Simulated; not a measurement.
## Ni under a change: Ni vacancy, symmetric start

Base system: an 8-atom supercell of Ni in the fcc (Cu type) structure (space group Fm-3m, No. 225; a = 3.463 Å; ferromagnetic) at its relaxed geometry.

Perturbation: a neutral Ni vacancy, symmetric start, atoms relaxed at fixed cell.

Method: PBEsol, no SOC, earlier PAW set. Settings: 9×9×9 k-points, 0.05 eV Fermi–Dirac smearing.

The pressure goes from zero to -8.1 GPa and the largest displacement of a host atom from its site in the perfect cell comes out as 0.00 Å. The mean distance from the defect site to its nearest host atoms is still 2.45 Å. Symmetry forces both results: in this small cell each neighbour lies midway between the vacancy and one of its periodic images, so the forces on it cancel. They don't show that the atoms around an isolated vacancy stay put.

Cost of the whole job for the changed cell (relaxation, final SCF and bands): around 70 core-seconds (rough).

Only ferromagnetic order was run, which is the order of real nickel. The cell is small, so the values are those of an ordered compound at a high defect concentration; dilute-limit values will differ. The defect started on the symmetric site and kept its symmetry, so it may sit on a saddle. The defect cell is spin-polarised and ends with 4.6 μB, a fractional moment that hangs on the mesh and smearing.
